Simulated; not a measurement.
# Zn(O,Se) alloys, wurtzite start, 32-atom cells

Cells and atoms relaxed. Order is of the mixed sites (0 random, negative unlike neighbours favoured); cells of high symmetry are ordered arrangements. Sheared cells and those that changed their type are left out. Enthalpies are against end members in the wurtzite type. The wurtzite type need not be the stable form of ZnSe, so that mixing against the stable forms can cost more.

The numbers are results of PBE (plane waves to 420 eV, PAW), not measurements. Spin–orbit coupling is left out; PBE gaps are too small against experiment. A gap of 0.00 means that the bands overlap in PBE, not that the real alloy is a metal. Cells 2 and 3 hold one Se atom each on equivalent sites, so they are the same arrangement and not two independent samples.

```json
[
 {"site fractions": "(1) O 0.812, Se 0.188", "space group": "Cm", "order in the first shell": "-0.03", "volume (Å³/atom)": "14.02", "mixing enthalpy (meV a site of the first mixed sublattice)": "211", "PBE gap (eV)": "0.00"},
 {"site fractions": "(2) O 0.938, Se 0.062", "space group": "P3m1", "order in the first shell": "-0.07", "volume (Å³/atom)": "12.87", "mixing enthalpy (meV a site of the first mixed sublattice)": "89", "PBE gap (eV)": "0.20"},
 {"site fractions": "(3) O 0.938, Se 0.062", "space group": "P3m1", "order in the first shell": "-0.07", "volume (Å³/atom)": "12.87", "mixing enthalpy (meV a site of the first mixed sublattice)": "89", "PBE gap (eV)": "0.20"}
]
```
